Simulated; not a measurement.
Take K in the bcc (W type) structure (space group Im-3m, No. 229; a = 5.288 Å; relaxed with 0.1 eV smearing) as the base. Axes: x, y, z lie along the cube axes.

Structures relaxed with plane-wave PAW DFT at the PBE level (unnamed code 420 eV), scalar-relativistic without spin-orbit coupling.

Base:

Simulated powder pattern, Mo Kα, λ = 0.71073 Å (kinematic, ideal powder, no thermal factors, no anomalous dispersion; the 10 strongest lines at most, above 2 %, up to 2θ = 40°):

```
2θ (°)  I/Imax (%)    hkl
------  ----------  -----
10.91          100  (110)
15.45           20  (200)
18.95           43  (211)
21.91           14  (220)
24.54           19  (310)
26.92          4.5  (222)
29.13           21  (321)
33.13          9.9  (411)
34.98          5.5  (420)
36.75          4.6  (332)
```

After one change:

Simulated powder pattern, Mo Kα, λ = 0.71073 Å (kinematic, ideal powder, no thermal factors, no anomalous dispersion; the 10 strongest lines at most, above 2 %, up to 2θ = 40°):

| 2θ (°) | I/Imax (%) |
|---|---|
| 10.91 | 53 |
| 11.12 | 100 |
| 15.45 | 21 |
| 19.08 | 44 |
| 19.45 | 21 |
| 22.35 | 13 |
| 24.54 | 9.7 |
| 29.21 | 11 |
| 29.46 | 10 |
| 29.88 | 9.9 |

Problem. Name the change that was made.
A. uniaxial strain ε_xx = −3.75 %
B. isotropic strain −4.84 %
C. uniaxial strain ε_yy = −0.23 %
D. isotropic strain +1.20 %

Solution. A, uniaxial strain ε_xx = −3.75 %. Its volume per atom is 71.16 Å³ against 73.94 Å³, and its space group is I4/mmm (No. 139).

Whether these cells are dynamically stable was not tested.
